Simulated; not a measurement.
**W, response to strain**

Take W in the bcc (W type) structure (space group Im-3m, No. 229; a = 3.184 Å; relaxed with 0.1 eV smearing) as the base. Axes: x, y, z lie along the cube axes.

Strains are applied to the cell and any free atomic positions relax.

Method: PBE, no SOC.

Notes on the quantities. pressure: mean of the normal stresses, compression positive; energy relative to the base: free energy F.

```
change                          pressure  volume per atom  energy relative to the base
------------------------------  --------  ---------------  ---------------------------
base                             0.0 GPa         16.14 Å³                   0 meV/atom
uniaxial strain ε_zz = −3.00 %  10.0 GPa         15.65 Å³                 +25 meV/atom
uniaxial strain ε_zz = −2.50 %   8.2 GPa         15.73 Å³                 +17 meV/atom
uniaxial strain ε_zz = −2.00 %   6.4 GPa         15.81 Å³                 +11 meV/atom
uniaxial strain ε_zz = −0.50 %   1.5 GPa         16.06 Å³                +0.6 meV/atom
uniaxial strain ε_zz = +0.50 %  -1.5 GPa         16.22 Å³                +0.6 meV/atom
uniaxial strain ε_zz = +1.00 %  -2.9 GPa         16.30 Å³                +2.5 meV/atom
uniaxial strain ε_zz = +1.50 %  -4.3 GPa         16.38 Å³                +5.6 meV/atom
uniaxial strain ε_zz = +2.50 %  -7.0 GPa         16.54 Å³                 +15 meV/atom
uniaxial strain ε_zz = +3.00 %         ?         16.62 Å³                            ?
```

**Question.** What belongs in the blanks?

**Answer.** 
- uniaxial strain ε_zz = +3.00 %, pressure: -8.3 GPa
- uniaxial strain ε_zz = +3.00 %, energy relative to the base: +22 meV/atom

Whether these cells are dynamically stable was not tested. All final runs are without spin polarisation.
